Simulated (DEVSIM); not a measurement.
Device: TiN/Ta2O5/SiO2/p-Si capacitor, at 300 K.

```tsv
layer (left to right)	material	thickness (nm)	Na (cm⁻³)
1	Ta2O5	22.0	-
2	SiO2	0.950	-
3	Si	8900	4.2e15
```

Metal gate on the left, work function 4.7 eV. Fixed charge at the semiconductor interface 0 cm⁻² (in units of +e); interface traps 1e12 cm⁻² eV⁻¹, uniform in energy, neutral level at 0.5 of the gap above the valence band.

The device is made up for the run: typed textbook-type constants, with dimensions and the other settings drawn at random. Values at 300 K.

| parameter | Ta2O5 | SiO2 | Si |
|---|---|---|---|
| gap (eV) | 4.4 | 9 | 1.124 |
| affinity (eV) | 3.3 | 0.9 | 4.05 |
| permittivity | 24 | 3.9 | 11.7 |
| Nc (cm⁻³) | - | - | 2.86e19 |
| Nv (cm⁻³) | - | - | 3.1e19 |

Simulated with DEVSIM: 1D Poisson equation in equilibrium, Boltzmann statistics, complete ionisation; no quantum confinement or tunnelling. Metal contacts follow the ideal Schottky-Mott rule: no Fermi-level pinning, no interface dipoles.

Q: Tabulate band edges, carrier densities and field at 0.2 V on the gate.

A: Energies count from the Fermi level of the right contact; mesh points crowd at the junctions.

| x (μm) | Ec (eV) | Ev (eV) | n (cm⁻³) | p (cm⁻³) | field (V/cm) |
|---|---|---|---|---|---|
| 0.000 | 1.200 | -3.200 | < 1e2 | < 1e2 | 16000 |
| 0.001829 | 1.203 | -3.197 | < 1e2 | < 1e2 | 16000 |
| 0.006460 | 1.210 | -3.190 | < 1e2 | < 1e2 | 16000 |
| 0.01500 | 1.224 | -3.176 | < 1e2 | < 1e2 | 16000 |
| 0.02075 | 1.233 | -3.167 | < 1e2 | < 1e2 | 16000 |
| 0.02224 | 3.637 | -5.363 | < 1e2 | < 1e2 | 98000 |
| 0.02290 | 3.644 | -5.356 | < 1e2 | < 1e2 | 98000 |
| 0.02586 | 0.501 | -0.623 | 1.1e11 | 1.0e9 | 22000 |
| 0.03303 | 0.516 | -0.608 | 6.1e10 | 1.9e9 | 21000 |
| 0.05183 | 0.555 | -0.569 | 1.4e10 | 8.6e9 | 20000 |
| 0.1048 | 0.653 | -0.471 | 3.1e8 | 3.8e11 | 17000 |
| 0.3332 | 0.870 | -0.254 | 68000 | 1.7e15 | 3200 |
| 0.8538 | 0.894 | -0.230 | 28000 | 4.2e15 | ≈ 0 |
| 2.245 | 0.894 | -0.230 | 28000 | 4.2e15 | ≈ 0 |
| 6.586 | 0.894 | -0.230 | 28000 | 4.2e15 | ≈ 0 |
| 8.049 | 0.894 | -0.230 | 28000 | 4.2e15 | ≈ 0 |
| 8.597 | 0.894 | -0.230 | 28000 | 4.2e15 | ≈ 0 |
| 8.806 | 0.894 | -0.230 | 28000 | 4.2e15 | ≈ 0 |
| 8.893 | 0.894 | -0.230 | 28000 | 4.2e15 | ≈ 0 |
| 8.912 | 0.894 | -0.230 | 28000 | 4.2e15 | ≈ 0 |
| 8.920 | 0.894 | -0.230 | 28000 | 4.2e15 | ≈ 0 |
| 8.923 | 0.894 | -0.230 | 28000 | 4.2e15 | ≈ 0 |
